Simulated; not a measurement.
# Mg3Sb2: pressure series

The parent structure is Mg3Sb2 (space group P-3m1, No. 164; a = 4.567 Å, c = 7.247 Å).

Cell and atoms are relaxed at each pressure.

The values are results of plane-wave PAW DFT at the r2SCAN level (unnamed code 500 eV), no spin-orbit coupling, not measurements.

Notes on the quantities. enthalpy: H = E + PV relative to the base's energy.

```tsv
case	c/a ratio	enthalpy	volume per atom
base	1.587	–	26.18 Å³
pressure −2 GPa	1.593	-0.33 eV/atom	27.48 Å³
pressure −1 GPa	1.590	-0.17 eV/atom	26.79 Å³
pressure 1.8 GPa	1.583	+0.29 eV/atom	___
pressure 4.2 GPa	___	+0.66 eV/atom	24.22 Å³
pressure 9 GPa	1.575	+1.36 eV/atom	22.65 Å³
pressure 18 GPa	1.570	+2.57 eV/atom	___
pressure 30 GPa	1.568	+4.04 eV/atom	18.81 Å³
pressure 45 GPa	1.566	+5.73 eV/atom	17.25 Å³
pressure 60 GPa	1.567	+7.29 eV/atom	16.12 Å³
```

Problem. Fill in the withheld entries from the trend.

Solution. 
- pressure 1.8 GPa, volume per atom: 25.25 Å³
- pressure 4.2 GPa, c/a ratio: 1.579
- pressure 18 GPa, volume per atom: 20.61 Å³

Load acts through the strain it causes; cell and atoms are relaxed under it. Whether these cells are dynamically stable was not tested. Competing high-pressure phases were not computed. The final runs are not spin-polarised.
